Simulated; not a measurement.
Sr: response to strain

Base system: Sr in the fcc (Cu type) structure (space group Fm-3m, No. 225; a = 6.029 Å). Axes: x, y, z lie along the cube axes.

Strains are applied to the cell and any free atomic positions relax.

Computed with PBE, PAW, 420 eV (no spin-orbit coupling).

Notes on the quantities. energy relative to the base: free energy F.

| change | energy relative to the base | volume per atom |
|---|---|---|
| base | 0 meV/atom | 54.78 Å³ |
| tensor shear ε_xy = +1.71 % | +2.0 meV/atom | 54.77 Å³ |
| tensor shear ε_xy = +0.29 % | +0.1 meV/atom | 54.78 Å³ |
| tensor shear ε_xy = +2.00 % | +2.7 meV/atom | 54.76 Å³ |
| tensor shear ε_xy = +0.57 % | +0.2 meV/atom | 54.78 Å³ |
| tensor shear ε_xy = +1.14 % | +0.9 meV/atom | 54.78 Å³ |
| tensor shear ε_xy = +0.86 % | +0.5 meV/atom | 54.78 Å³ |
| tensor shear ε_xy = +1.43 % | +1.4 meV/atom | 54.77 Å³ |

No phonon test of stability was made.
